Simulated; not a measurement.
## Tl3VSe4, pressure series

Base system: Tl3VSe4 (space group I-43m, No. 217; a cell from a computed database, its experimental status unchecked).

```xyz
8
Lattice="-3.9130 3.9130 3.9130 3.9130 -3.9130 3.9130 3.9130 3.9130 -3.9130" Properties=species:S:1:pos:R:3 pbc="T T T"
V      0.0000     0.0000     0.0000
Tl     0.0000     0.0000     3.9130
Tl     3.9130     0.0000     0.0000
Tl     0.0000     3.9130     0.0000
Se     2.5955     2.5955     2.5955
Se    -1.3176     1.3176     1.3176
Se     1.3176     1.3176    -1.3176
Se     1.3176    -1.3176     1.3176
```

Cell and atoms are relaxed at each pressure.

Level of theory: r2SCAN, no spin-orbit coupling, earlier PAW set.

```
case              lattice parameter a  band gap
----------------  -------------------  --------
base                          7.826 Å   1.82 eV
pressure −2 GPa               8.111 Å   1.79 eV
pressure −1 GPa               7.946 Å   1.81 eV
pressure 1.8 GPa              7.662 Å   1.72 eV
pressure 4.2 GPa              7.503 Å   1.56 eV
pressure 9 GPa                7.280 Å   1.26 eV
pressure 18 GPa               7.010 Å   0.76 eV
pressure 30 GPa               6.770 Å   0.10 eV
pressure 45 GPa               6.542 Å      zero
pressure 60 GPa               6.363 Å      zero
```

A case with no gap was solved on a k-mesh chosen for an insulator, which is coarse for it. Spin-orbit coupling, missing from the scalar runs, can matter with Tl. Load acts through the strain it causes; cell and atoms are relaxed under it. Stability against distortions was not tested. No other phases were tried under pressure. Seeded moments were not kept for the base. The final runs are not spin-polarised. Where pressure has closed the gap, Tl3VSe4 may be magnetic at this level. A zero or small gap of Tl3VSe4 under pressure 30 GPa and Tl3VSe4 under pressure 45 GPa can be the functional's error rather than a property of the material.
